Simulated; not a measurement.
Some atoms of an NVE trajectory of MoTe2 (2H layers), cell Te48Mo24, started from the crystal [in the run: it stayed crystalline; mean temperature 953 K (target 1010 K); density 7.78 g/cm³; mean pressure 0.6 GPa against a target of 0; under uneven stress (diagonal components 1.8 GPa apart); cell edges -1, +0, +1 % from the start crystal's]; time step 3.0 fs, velocity Verlet. These are PBE + D3(BJ), large-core Te (plane waves, PAW) values and carry that method's errors. On the run's last frame a denser k-mesh moved the forces by 0.094 eV/Å rms, the static pressure by -0.22 GPa and the free energy by -9 meV/atom, which is about how far such values are converged.

| atom | mass (u) | x y z (Å) | v (Å/fs) | F (eV/Å) |
|---|---|---|---|---|
| Mo14 | 95.950 | -0.08169 7.99215 3.50181 | -0.001667 0.006111 -0.000331 | -0.4202 -1.5281 -0.0634 |
| Te34 | 127.600 | 5.07373 5.17018 12.44547 | -0.000589 -0.001635 0.002157 | -0.1212 -1.9213 -0.1827 |
| Te58 | 127.600 | 8.54665 4.94263 12.41938 | 0.000684 -0.001758 -0.001523 | 0.7726 0.2810 -0.3703 |
| Mo63 | 95.950 | 10.16259 10.40053 10.56354 | -0.004979 0.001168 -0.000167 | 0.1984 -1.7235 0.1808 |
| Mo64 | 95.950 | 8.68203 11.19353 3.66045 | 0.007144 -0.002406 0.000569 | 0.2015 -0.2404 -0.9728 |
| Te65 | 127.600 | 8.78511 6.92598 5.58763 | 0.001284 -0.000542 -0.003305 | -0.7870 0.6310 -1.8144 |

Q: Give their positions one step later.

A: x' = x + vΔt + FΔt²/(2m), with 1 eV/(Å·u) = 0.0096485 Å/fs².
| atom | x' y' z' (Å) |
|---|---|
| Mo14 | -0.08688 8.00979 3.50079 |
| Te34 | 5.07193 5.16462 12.45188 |
| Te58 | 8.54897 4.93746 12.41468 |
| Mo63 | 10.14774 10.40325 10.56312 |
| Mo64 | 8.70356 11.18620 3.66172 |
| Te65 | 8.78870 6.92457 5.57710 |
